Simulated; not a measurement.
Checking a run of the unnamed code on Mn₃Pd₅ (P1, 8 atoms in the cell). The aim is a self-consistent single point with DFT, PBEsol, plane waves, PAW files made with PBE.

Cell that was meant: a = 5.4339 Å, b = 5.4339 Å, c = 4.0991 Å, α = 90.00°, β = 90.00°, γ = 97.45°.

Part of the input:

Unnamed-code input:
```yaml
    - { symbol: Pd, position: [0.22301200, 0.21961200, 0.49240900] }
    - { symbol: Pd, position: [0.77672900, 0.78597400, 0.49451400] }
kpoints:
  mp_grid: { grid: [1, 1, 1] }
hamiltonian:
  xc: pbesol
  pseudopotentials: { paw: { folder: ./paw }, kind: paw }
```

Output (repeated stretches shortened):

```
WARN basis.ecutwfc = 420 eV, the default
WARN dft: RAYON_NUM_THREADS=1 ignored (pool sized by the plan → 1); use --threads N
   [... lines left out ...]
PAW frozen core: Pd, regenerated for the run's functional, and the local potential with it
Initial density: superposition of atomic densities (chi_scale 0.1, normalization cell, long waves kept (reshape's long-wave potential 0.01 eV rms))
Starting moments: Σ|m| = 12 μB on 3 of 8 sites
Initial wavefunctions: pseudopotential atomic-orbital guess
Eigensolver: davidson
Functional: x = pbesol(κ = 0.804, μ = 0.12345679012345678), c = pbesol(β = 0.046)
SCF iter   1: F=—  HF=-46153.299458 eV  |F-HF|=—  |Δ(HF+E_count)|=         —  Δρ=2.07e-1 (↑1.44e-1 ↓2.07e-1)  dr2=2.08e2  dr2_m=3.41e0  M=9.122 μB ∫|m|=9.643 μB  β_m=0.30  ethr=3.10e-3  ⟨swp⟩=5.5  Hψ=555  notcnv=0  defer=2
Mixer restart at iter 1: flushing history
all-band conjugate gradients solve this SCF's bands
preconditioner: auto → Kerker (q_TF=auto, 2.782 Å⁻¹)
   [... lines left out ...]
SCF iter  21: F=—  HF=-46137.583757 eV  |F-HF|=—  |Δ(HF+E_count)|=  4.95e-10  S|Δr|=    0.00e0  Δρ=9.83e-6 (↑3.09e-6 ↓9.83e-6)  dr2=1.32e-7  dr2_m=3.19e-8  M=11.006 μB ∫|m|=12.336 μB  β_m=0.72  ethr=2.50e-10  ⟨swp⟩=2.0  Hψ=161  notcnv=0  defer=19
SCF iter  22: F=-46137.583757 eV  HF=-46137.583757 eV  |F-HF|=1.05e-8  |Δ(HF+E_count)|=  7.35e-10  S|Δr|=    0.00e0  Δρ=1.97e-6 (↑1.38e-6 ↓1.97e-6)  dr2=1.26e-8  dr2_m=8.42e-10  M=11.006 μB ∫|m|=12.336 μB  ethr=7.41e-11  ⟨swp⟩=10.5  Hψ=780  notcnv=0
SCF 1 converged in 22 iterations: F = -46137.583757 eV  dr2 = 1.26e-8
WARN: an SCF from ferrimagnetic starting moments (-4.00, 4.00, 4.00, 0.00, 0.00, 0.00, 0.00, 0.00 Bohr magnetons, atom by atom) was not made, by what the run …
   [... lines left out ...]
Absolute magnetization: 12.3448 μB (∫|ρ↑−ρ↓|, with the PAW one-centre terms)
Free energy (F): -46137.583757 eV
Fermi energy:    18.645121 eV
   [... lines left out ...]
  atom   8  Pd     0.92681738     0.02924638     0.07041148
--- Stress (GPa, compression-positive) ---
        8.800537       0.302802      -0.027255
        0.302801       4.320791       0.033201
       -0.027254       0.033202     -15.697601
  P = ⅓ Tr σ = -0.8588 GPa (-8.588 kbar)
  The stress holds the Pulay correction. Without it, at fixed plane waves, as pw.x and ABINIT print it: P = -0.9604 GPa
```

### Question
Is anything amiss in this input, and did it matter?

### Answer
The run is not sound. The fault is a single k-point for a small metallic cell. One k-point cannot sample the Fermi surface of a small cell. To fix it, use a converged k-point mesh. The run converged in 22 iterations without an error; against the sound input the free energy rises by 424 meV/atom, the pressure goes from -6.07 to -0.86 GPa, the largest force goes from 0.344 to 1.054 eV/Å and the size of the net moment goes from 1.72 to 1.38 μB/atom.

An input that runs soundly differs in these lines (not the only fix; some lines may just follow from the change or write a value another way):
```diff
-  mp_grid: { grid: [1, 1, 1] }
+  mp_grid: { grid: [3, 3, 4] }
```

With that input, the run converged in 17 iterations: free energy E − TS (on the zero of these files) -46140.9723 eV; Fermi level (on the code's own zero) 17.31 eV; pressure -6.07 GPa; largest force (vector length) 0.344 eV/Å; size of the cell's spin moment 13.72 μB (DFT, PBEsol, plane waves, PAW files made with PBE).

On the sound input: the starting cell comes from a database of computed structures (which also holds hypothetical and non-ambient phases and stackings), without a prior relaxation at this level. Its atoms were displaced at random from the sites of space group no. 65. The magnetic order is the one reached from the typed start; others were not searched systematically. The program warned that, by what it read of turns of the moments, another magnetic order lies lower. With a pressure of about -6 GPa the cell is away from its equilibrium volume at this level. The unnamed code's pressure includes its estimate of the finite-basis (Pulay) stress. Without a gap this mesh is coarse (it stands for a supercell whose shortest vector is 16 Å).
